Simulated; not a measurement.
# K3Sb, response to strain

Start from K3Sb (space group P6_3/mmc, No. 194; a = 6.0148 Å, c = 10.6768 Å).

Strains are applied to the cell and any free atomic positions relax.

Method: PBEsol (PAW, spin-orbit coupling left out).

Notes on the quantities. energy relative to the base: free energy F.

| variant | electron mass | band gap | energy relative to the base | volume per atom | smallest direct gap |
|---|---|---|---|---|---|
| base | 0.091 mₑ along c, 0.13 mₑ across (at Γ) | 0.43 eV | 0 meV/atom | 41.81 Å³ | 0.46 eV |
| isotropic strain +0.75 % | 0.086 mₑ along c, 0.12 mₑ across (at Γ) | 0.40 eV | +0.8 meV/atom | 42.76 Å³ | 0.42 eV |
| isotropic strain +1.50 % | 0.081 mₑ along c, 0.11 mₑ across (at Γ) | 0.36 eV | +3.2 meV/atom | 43.72 Å³ | 0.38 eV |
| isotropic strain +2.25 % | 0.076 mₑ along c, 0.10 mₑ across (at Γ) | 0.33 eV | +7.1 meV/atom | 44.70 Å³ | 0.34 eV |

With Sb present, leaving out spin-orbit coupling can change the band edges. Masses are band curvatures over ±0.01 Å⁻¹ around the edge. No phonon test of stability was made.
